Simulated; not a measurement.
Starting structure for the (111) surface of rock-salt PbS in its 1x1 cell (cut with top plane S, bottom plane S), relaxed from an ideal cut (the real face may reconstruct), outermost plane spacing 1.73 Å in the ideal cut (one of several cuts of this face), with 1 S a cell over the bulk's ratio, from a spin-polarised start.

```yaml
crystal:
  lattice:
    - [4.24864, 0.00000, 0.00000]
    - [-2.12432, 3.67943, 0.00000]
    - [0.00000, 0.00000, 30.00000]
  atoms:
    - { symbol: S, position: [0.66667, 0.33333, 0.26873] }
    - { symbol: Pb, position: [0.33333, 0.66667, 0.32655] }
    - { symbol: S, position: [0.00000, 0.00000, 0.38437] }
    - { symbol: Pb, position: [0.66667, 0.33333, 0.44218] }
    - { symbol: S, position: [0.33333, 0.66667, 0.50000] }
    - { symbol: Pb, position: [0.00000, 0.00000, 0.55782] }
    - { symbol: S, position: [0.66667, 0.33333, 0.61563] }
    - { symbol: Pb, position: [0.33333, 0.66667, 0.67345] }
    - { symbol: S, position: [0.00000, 0.00000, 0.73127] }
```

Computed with PBE (plane waves to 420 eV, PAW).

Model: 9-atom slab, Pb4S5, 13.9 Å thick at the start, 7x7x1 mesh, Fermi-Dirac 0.025 eV, dipole correction, all atoms relaxed; start symmetry kept, larger cells not searched; spin-polarised from one start with parallel moments (other orders not tried), no spin-orbit, no U.

**Question.** Which atoms move most when this structure relaxes, how far, and what energy is gained?

**Answer.** the energy falls by 0.88 eV. The run ends with a moment of 0.6 μB a cell, a value that depends on the mesh. Moves over a fifth of the largest (Å, atoms counted from 1):

| atom | Δx | Δy | Δz |
|---|---|---|---|
| S1 | 0.00 | 0.00 | 0.38 |
| S9 | 0.00 | 0.00 | -0.38 |
| S3 | 0.00 | 0.00 | 0.21 |
| S7 | 0.00 | 0.00 | -0.21 |

Path of the relaxation:

```
step  E − E_final (eV)
----  ----------------
1                0.877
2                0.070
3                0.007
4                0.001
5                0.000
```
